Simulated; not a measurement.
Consider this model of molten In24O39Al2. The frame is taken from the liquid, at a set temperature of 2400 K (mean kinetic temperature of the stretch 2390 K), run with the CHGNet potential and a short-range wall. O atoms were pushed apart under 1.9 Å during the dynamics, to hinder bonds among them. The volume is set by the preparation, not predicted. It is a model cell: composition and starting density were chosen by hand, and all elements were melted together. Levels lie close to the Fermi energy in this frame, and no moments were tried. The stretch lasted under a few ps.

```yaml
crystal:
  lattice:
    - [9.67892, 0.00000, 0.00000]
    - [0.00000, 9.67892, 0.00000]
    - [0.00000, 0.00000, 9.67892]
  atoms:
    - { symbol: In, position: [0.78189, 0.50633, 0.75492] }
    - { symbol: In, position: [0.17458, 0.74099, 0.25935] }
    - { symbol: In, position: [0.01355, 0.40205, 0.23041] }
    - { symbol: In, position: [0.71724, 0.13109, 0.14052] }
    - { symbol: In, position: [0.20711, 0.04066, 0.95196] }
    - { symbol: In, position: [0.60992, 0.04819, 0.47774] }
    - { symbol: In, position: [0.88289, 0.84307, 0.72227] }
    - { symbol: In, position: [0.48788, 0.18789, 0.77243] }
    - { symbol: In, position: [0.18049, 0.70930, 0.91787] }
    - { symbol: In, position: [0.62109, 0.44203, 0.03109] }
    - { symbol: In, position: [0.26669, 0.95624, 0.57140] }
    - { symbol: In, position: [0.92867, 0.09096, 0.59478] }
    - { symbol: In, position: [0.91927, 0.21551, 0.90825] }
    - { symbol: In, position: [0.17222, 0.30248, 0.55505] }
    - { symbol: In, position: [0.89756, 0.72422, 0.43837] }
    - { symbol: In, position: [0.80560, 0.41380, 0.40851] }
    - { symbol: In, position: [0.22523, 0.62602, 0.59690] }
    - { symbol: In, position: [0.44339, 0.92827, 0.22616] }
    - { symbol: In, position: [0.56621, 0.64077, 0.28207] }
    - { symbol: In, position: [0.03963, 0.06833, 0.24653] }
    - { symbol: In, position: [0.34144, 0.31901, 0.21277] }
    - { symbol: In, position: [0.82436, 0.76600, 0.09178] }
    - { symbol: In, position: [0.54781, 0.83055, 0.91001] }
    - { symbol: In, position: [0.23115, 0.38424, 0.89826] }
    - { symbol: O, position: [0.39713, 0.75267, 0.67899] }
    - { symbol: O, position: [0.32684, 0.72425, 0.37295] }
    - { symbol: O, position: [0.61164, 0.49604, 0.42626] }
    - { symbol: O, position: [0.23595, 0.98440, 0.16459] }
    - { symbol: O, position: [0.47733, 0.78245, 0.09912] }
    - { symbol: O, position: [0.12306, 0.23529, 0.98820] }
    - { symbol: O, position: [0.70755, 0.91772, 0.21717] }
    - { symbol: O, position: [0.86542, 0.15080, 0.36607] }
    - { symbol: O, position: [0.04890, 0.75992, 0.07112] }
    - { symbol: O, position: [0.55105, 0.03399, 0.96372] }
    - { symbol: O, position: [0.87180, 0.56529, 0.55346] }
    - { symbol: O, position: [0.56195, 0.24610, 0.09675] }
    - { symbol: O, position: [0.06453, 0.76932, 0.60918] }
    - { symbol: O, position: [0.89000, 0.69833, 0.88123] }
    - { symbol: O, position: [0.09198, 0.52359, 0.37820] }
    - { symbol: O, position: [0.56622, 0.80701, 0.47295] }
    - { symbol: O, position: [0.71247, 0.09055, 0.70391] }
    - { symbol: O, position: [0.52666, 0.23121, 0.56700] }
    - { symbol: O, position: [0.18682, 0.52284, 0.08716] }
    - { symbol: O, position: [0.43822, 0.36723, 0.82401] }
    - { symbol: O, position: [0.29001, 0.13918, 0.69379] }
    - { symbol: O, position: [0.82645, 0.91227, 0.52795] }
    - { symbol: O, position: [0.16574, 0.54595, 0.78622] }
    - { symbol: O, position: [0.73366, 0.32844, 0.89346] }
    - { symbol: O, position: [0.69290, 0.60242, 0.96704] }
    - { symbol: O, position: [0.90606, 0.08926, 0.07580] }
    - { symbol: O, position: [0.62334, 0.83421, 0.73734] }
    - { symbol: O, position: [0.97446, 0.02034, 0.81633] }
    - { symbol: O, position: [0.00154, 0.87439, 0.30553] }
    - { symbol: O, position: [0.45498, 0.50195, 0.16351] }
    - { symbol: O, position: [0.12029, 0.06795, 0.47276] }
    - { symbol: O, position: [0.78653, 0.61555, 0.24829] }
    - { symbol: O, position: [0.57422, 0.54092, 0.68330] }
    - { symbol: O, position: [0.80021, 0.34866, 0.20344] }
    - { symbol: O, position: [0.97914, 0.28793, 0.63875] }
    - { symbol: O, position: [0.32622, 0.41839, 0.53009] }
    - { symbol: O, position: [0.16475, 0.24869, 0.30171] }
    - { symbol: O, position: [0.40374, 0.07933, 0.37831] }
    - { symbol: O, position: [0.27863, 0.88079, 0.80954] }
    - { symbol: Al, position: [0.54628, 0.71581, 0.62166] }
    - { symbol: Al, position: [0.50192, 0.40142, 0.54866] }
```

Computed with PBE, scalar-relativistic without spin-orbit coupling (plane waves to 420 eV, PAW). Sampling: the zone centre alone; Fermi-Dirac width 0.1 eV; no spin polarisation. One k-point is coarse where levels lie close to the Fermi energy, as here: forces can move by some tenths of an eV/Å on a denser mesh.

Q: What static pressure (without the ions' kinetic part) does the frame have on this sampling and cutoff?

A: 64.3 kbar

Q: List the forces that the calculation returns.

A: 
```tsv
atom	Fx	Fy	Fz
In1	-0.12	0.96	0.79
In2	-4.18	-0.39	-3.34
In3	1.82	0.39	-2.57
In4	0.27	-2.07	1.71
In5	0.13	-1.80	-1.51
In6	1.28	-1.25	0.93
In7	-0.77	-0.92	2.30
In8	2.94	-5.04	1.10
In9	-0.54	0.20	0.14
In10	-2.83	-4.34	2.62
In11	0.35	-0.79	0.77
In12	-0.34	0.34	-1.62
In13	-0.77	-0.52	-1.89
In14	-2.07	-3.69	-0.67
In15	0.97	3.07	-2.72
In16	-0.63	-0.74	0.95
In17	0.85	0.36	-1.53
In18	-0.29	2.80	1.85
In19	-0.75	1.92	0.33
In20	0.46	0.40	1.42
In21	1.66	0.64	-0.23
In22	0.79	-0.06	-0.06
In23	-1.79	-0.35	3.06
In24	2.19	1.50	0.29
O25	-6.32	-0.70	-0.58
O26	3.06	0.14	2.33
O27	-1.55	-2.17	1.07
O28	-0.26	0.07	-1.21
O29	-0.26	-2.95	-0.71
O30	-0.25	-0.32	0.35
O31	-0.83	0.28	-0.48
O32	-1.17	1.03	1.19
O33	0.27	0.63	1.09
O34	-0.73	1.01	-0.51
O35	-1.17	-2.94	2.51
O36	-3.53	1.50	0.86
O37	0.69	0.42	-0.60
O38	0.59	0.17	-1.66
O39	-0.32	1.51	0.88
O40	0.82	0.52	-2.81
O41	-0.35	0.41	-1.02
O42	1.32	-0.16	-0.94
O43	-0.19	-1.51	-0.52
O44	-1.99	3.45	2.39
O45	-0.71	0.11	0.57
O46	-0.63	-0.46	-0.10
O47	-0.47	-0.36	-0.72
O48	2.21	-0.29	-2.04
O49	0.78	5.03	-1.72
O50	1.00	-0.59	-0.07
O51	3.81	-0.20	-3.16
O52	0.79	0.40	-0.59
O53	-0.37	-3.07	0.55
O54	-0.42	-0.93	0.15
O55	-0.64	0.43	1.04
O56	0.60	1.21	1.04
O57	0.39	-0.58	-1.12
O58	0.73	0.34	-1.15
O59	-0.15	1.71	1.08
O60	1.26	3.10	-0.58
O61	-0.43	1.26	-0.62
O62	1.65	-1.19	-0.13
O63	-1.43	1.12	3.25
Al64	4.09	-1.29	-0.37
Al65	1.50	3.23	0.91
```
(forces in eV/Å)
